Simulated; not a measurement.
A geometry from early in the relaxation of the (11-20) surface of wurtzite InN in its 1x1 cell (cut with top plane 2 In + 2 N, bottom plane 2 In + 2 N), outermost plane spacing 1.79 Å in the ideal cut.

```xyz
28
Lattice="5.7873 0.0000 0.0000 0.0000 6.2021 0.0000 0.0000 0.0000 27.0000" Properties=species:S:1:pos:R:3 pbc="T T T"
In     2.9516     0.9072     8.2617
In     5.8453     5.2949     8.2617
N      2.1684     5.1420     8.0778
N      5.0621     1.0601     8.0778
In     2.8575     4.1652     9.8774
In     5.7511     2.0368     9.8774
N      2.1594     2.0951     9.9161
N      5.0531     4.1070     9.9161
In     2.8869     1.0308    11.6997
In     5.7805     5.1712    11.6997
N      2.1839     5.1675    11.7111
N      5.0776     1.0346    11.7111
In     2.8852     4.1379    13.5000
In     5.7789     2.0642    13.5000
N      2.1873     2.0653    13.5000
N      5.0809     4.1367    13.5000
In     2.8869     1.0308    15.3003
In     5.7805     5.1712    15.3003
N      2.1839     5.1675    15.2889
N      5.0776     1.0346    15.2889
In     2.8575     4.1652    17.1226
In     5.7511     2.0368    17.1226
N      2.1594     2.0951    17.0839
N      5.0531     4.1070    17.0839
In     2.9516     0.9072    18.7383
In     5.8453     5.2949    18.7383
N      2.1684     5.1420    18.9222
N      5.0621     1.0601    18.9222
```

Set-up: 28 atoms, In14N14, 10.7 Å thick at the start; mesh 5x4x1; 0.025 eV smearing; dipole correction on; one frame; held to the start's symmetry, so lower structures may exist; no spin, no spin-orbit, no U.

Q: Which of the free atoms feel forces over three tenths of the largest in PBE, and what are they?

A: 

```
atom  Fx (eV/Å)     Fy     Fz
----  ---------  -----  -----
In1        0.30  -0.25   0.27
In2        0.30   0.25   0.27
In25       0.30  -0.25  -0.27
In26       0.30   0.25  -0.27
N3        -0.29   0.21  -0.06
N4        -0.29  -0.21  -0.06
N27       -0.29   0.21   0.06
N28       -0.29  -0.21   0.06
In5        0.05  -0.21  -0.07
In6        0.05   0.21  -0.07
In21       0.05  -0.21   0.07
In22       0.05   0.21   0.07
N7        -0.01  -0.04  -0.21
N8        -0.01   0.04  -0.21
In9       -0.03   0.07   0.19
In10      -0.03  -0.07   0.19
In17      -0.03   0.07  -0.19
In18      -0.03  -0.07  -0.19
N23       -0.01  -0.04   0.21
N24       -0.01   0.04   0.21
```
